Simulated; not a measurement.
Substrate model: C(100) 2x1 dimer surface, 2 rows of 3 dimers, 6 layers, bottom layer H-capped and fixed, every top atom capped by H; cell 10.1 x 7.5 Å; about 4 Å thick over the host's atoms, 24 atoms held. Computed with PBE-D3(BJ) (plane waves to 420 eV, PAW). Sampling: 1x2x1 k points. The slab states are spin-polarised. A thicker slab, a larger cell or a denser mesh can move such energies by a tenth of an eV or more. Energies are static: no zero-point or thermal part. Each state was relaxed from one prepared geometry.

End state of this step: the surface fragment of BH3 exchanges a second ligand with a neighbouring C-H group. Atoms near the product:

```
atom    x (Å)  y (Å)  z (Å)
-----  ------  -----  -----
H(15)  10.699  0.633  7.369
C(16)  11.126  3.146  6.354
H(31)  10.693  3.148  7.363
C(49)   7.740  0.627  6.355
C(51)   8.101  1.884  5.545
H(62)   8.165  0.631  7.368
C(65)   7.872  3.133  6.370
H(78)   9.129  2.260  9.155
B(a0)   6.914  3.357  7.534
H(a2)   9.475  1.980  9.761
H(a3)   6.915  4.063  8.499
```

Question: What energy does it take to move H2 into the gas, one a cell, with the surface relaxed behind it, and what are its closest contacts before it leaves?

Answer: 0.07 eV. Its closest contacts to the rest of the cell: H(78)...H(31) 2.54 Å, H(78)...H(62) 2.60 Å, H(78)...H(15) 2.88 Å.

Here BH3 is the monomer.
